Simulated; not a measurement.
## Si (P6₃/mmc, No. 194, 4 atoms in the cell; start mp-165; another form than the element's usual one)

Method: PBEsol (PAW).

Run with plane-wave cutoff 520 eV, 12×12×6 k mesh (along the axes of the cell as run), Fermi–Dirac smearing 0.01 eV, scalar-relativistic PAW data made under PBE.

Cell (relaxed at this level):

```
CELL_PARAMETERS angstrom
      3.82469     0.00000     0.00000
     -1.91235     3.31228     0.00000
      0.00000     0.00000     6.32397
ATOMIC_POSITIONS crystal
  Si 0.33333 0.66667 0.06300
  Si 0.66667 0.33333 0.93700
  Si 0.66667 0.33333 0.56300
  Si 0.33333 0.66667 0.43700
```

```yaml
band_gap: 0.30 eV (on the SCF k mesh)
bulk modulus B0: 94.1 GPa
```

Note: the relaxation could not lower the start's symmetry, so the cell can be a saddle point above a distorted one; the bulk modulus is −V dP/dV from two relaxed cells at ±2 % in volume.

The computed numbers hold no vibrational or temperature effects.

A start named mp-… is a Materials Project structure, which need not be a measured phase.
